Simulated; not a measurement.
# H-capped Si nanowire along [111], 14 atoms a period besides the caps

Levels: PBE (plane waves to 420 eV, PAW); r2SCAN (plane waves to 500 eV, PAW); HSE06 run with an electronic-structure code. Unmarked values and the geometry are of the first. Mesh 1×1×4. No spin polarisation. Isolated but for its images some 11 Å away. An idealised model, cut from the bulk lattice. Only distortions within the start's symmetry and period were free. HSE06 ran on a 1×1×2 mesh and at PBE's edge points. Buckling under compression is shut out by symmetry and the short period.

```
Property                                                                                        Value
---------------------------------------------------------  ------------------------------------------
period along the axis (32 atoms)                                                              9.512 Å
largest distance between nuclei across the axis                                                7.25 Å
energy over the bulk Si and H2 molecule                          +89 meV per atom other than the caps
PBE gap                                                    3.41 eV, indirect, from Γ to the zone edge
electron mass along the axis (PBE)                                                             1.8 mₑ
hole mass along the axis (PBE)                                                                0.56 mₑ
valence and conduction edges under the vacuum level (PBE)                            5.86 and 2.45 eV
r2SCAN gap at this geometry                                                                   3.74 eV
HSE06 gap at this geometry                                                                    4.23 eV
axial stiffness dF/dε                                                                           22 nN
```

```yaml
crystal:
  lattice:
    - [18.50000, 0.00000, 0.00000]
    - [0.00000, 17.50000, 0.00000]
    - [0.00000, 0.00000, 9.51171]
  atoms:
    - { symbol: Si, position: [0.38048, 0.50000, 0.33521] }
    - { symbol: Si, position: [0.38039, 0.50000, 0.58271] }
    - { symbol: Si, position: [0.44020, 0.39050, 0.66729] }
    - { symbol: Si, position: [0.44024, 0.39058, 0.91479] }
    - { symbol: Si, position: [0.44020, 0.60950, 0.66729] }
    - { symbol: Si, position: [0.44024, 0.60942, 0.91479] }
    - { symbol: Si, position: [0.50000, 0.50000, 0.00060] }
    - { symbol: Si, position: [0.50000, 0.50000, 0.24940] }
    - { symbol: Si, position: [0.55976, 0.39058, 0.33521] }
    - { symbol: Si, position: [0.55980, 0.39050, 0.58271] }
    - { symbol: Si, position: [0.55976, 0.60942, 0.33521] }
    - { symbol: Si, position: [0.55980, 0.60950, 0.58271] }
    - { symbol: Si, position: [0.61961, 0.50000, 0.66729] }
    - { symbol: Si, position: [0.61952, 0.50000, 0.91479] }
    - { symbol: H, position: [0.34141, 0.43082, 0.28149] }
    - { symbol: H, position: [0.34141, 0.56918, 0.28149] }
    - { symbol: H, position: [0.30392, 0.50000, 0.63631] }
    - { symbol: H, position: [0.40196, 0.32049, 0.61369] }
    - { symbol: H, position: [0.36404, 0.38940, 0.96851] }
    - { symbol: H, position: [0.47738, 0.32022, 0.96851] }
    - { symbol: H, position: [0.40196, 0.67951, 0.61369] }
    - { symbol: H, position: [0.36404, 0.61060, 0.96851] }
    - { symbol: H, position: [0.47738, 0.67978, 0.96851] }
    - { symbol: H, position: [0.52262, 0.32022, 0.28149] }
    - { symbol: H, position: [0.63596, 0.38940, 0.28149] }
    - { symbol: H, position: [0.59804, 0.32049, 0.63631] }
    - { symbol: H, position: [0.52262, 0.67978, 0.28149] }
    - { symbol: H, position: [0.63596, 0.61060, 0.28149] }
    - { symbol: H, position: [0.59804, 0.67951, 0.63631] }
    - { symbol: H, position: [0.69608, 0.50000, 0.61369] }
    - { symbol: H, position: [0.65859, 0.43082, 0.96851] }
    - { symbol: H, position: [0.65859, 0.56918, 0.96851] }
```
